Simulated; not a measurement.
Start of a relaxation of ceria (0 0 1) on silicon (0 0 1) (film strained to the substrate, started from cuts of the bulks and a machine-learned relaxation; slabs Si12 and Ce6O10, which can lie off the formulas), prepared with a machine-learned potential:

```
CELL_PARAMETERS angstrom
      3.86787     0.00000    -0.01193
      0.00000     3.86787     0.04160
      1.51092     2.29641    32.67291
ATOMIC_POSITIONS crystal
  Si 0.89752 0.01602 0.07175
  Si 0.40815 0.11239 0.03018
  Si 0.38348 0.44696 0.15661
  Si 0.89626 0.48163 0.11463
  Si 0.85744 0.88625 0.24015
  Si 0.37218 0.91677 0.19832
  Si 0.32457 0.32866 0.32378
  Si 0.84134 0.35723 0.28197
  Si 0.78615 0.77265 0.40739
  Si 0.30489 0.80042 0.36549
  Si 0.22315 0.21086 0.49376
  Si 0.74679 0.24366 0.44997
  Ce 0.02233 0.11398 0.63550
  Ce 0.55719 0.66818 0.55500
  Ce 0.95429 0.00176 0.80109
  Ce 0.48588 0.55859 0.71827
  Ce 0.90320 0.88105 0.96470
  Ce 0.42719 0.44153 0.88405
  O  0.54301 0.14463 0.58963
  O  0.04261 0.64530 0.58894
  O  0.46852 0.03079 0.75965
  O  0.96870 0.53067 0.75980
  O  0.00413 0.58774 0.67465
  O  0.50485 0.08775 0.67487
  O  0.41372 0.90735 0.92971
  O  0.91255 0.40663 0.93097
  O  0.93964 0.47107 0.84498
  O  0.43932 0.97102 0.84443
```

Calculation: PBE (plane waves to 420 eV, PAW). Scalar-relativistic, without spin–orbit coupling; the runs are not spin-polarised; cerium has no Hubbard term. Its k-point mesh 6×6×1, Fermi–Dirac width 0.05 eV.

Held fixed: cell quantities a, b, gamma; free forces relaxed under 0.04 eV/Å.

### Question
What does it relax into, and how much energy is released?

### Answer
The energy falls by 0.447 eV, and the end has space group P1.

```
CELL_PARAMETERS angstrom
      3.86785    -0.00062     0.01892
     -0.00007     3.86643     0.11357
      1.76983     2.90806    32.25368
ATOMIC_POSITIONS crystal
  Si 0.86812 0.15575 0.06842
  Si 0.38970 0.19960 0.02544
  Si 0.32443 0.56874 0.15385
  Si 0.84607 0.61263 0.11143
  Si 0.78153 0.98330 0.23897
  Si 0.30305 0.02594 0.19645
  Si 0.23909 0.39786 0.32403
  Si 0.76029 0.44061 0.28151
  Si 0.69675 0.81331 0.40905
  Si 0.21760 0.85529 0.36662
  Si 0.15451 0.23026 0.49500
  Si 0.67569 0.27060 0.45202
  Ce 0.08659 0.09344 0.63417
  Ce 0.62685 0.67570 0.55162
  Ce 0.00276 0.92501 0.80259
  Ce 0.54520 0.50969 0.71831
  Ce 0.91755 0.75671 0.96932
  Ce 0.45977 0.33970 0.88674
  O  0.60946 0.13986 0.58726
  O  0.10861 0.63802 0.58884
  O  0.52430 0.96800 0.76008
  O  0.02397 0.46713 0.76081
  O  0.06681 0.55308 0.67499
  O  0.56724 0.05391 0.67404
  O  0.43632 0.79366 0.93217
  O  0.93573 0.29216 0.93369
  O  0.98025 0.38041 0.84685
  O  0.48084 0.88120 0.84595
```
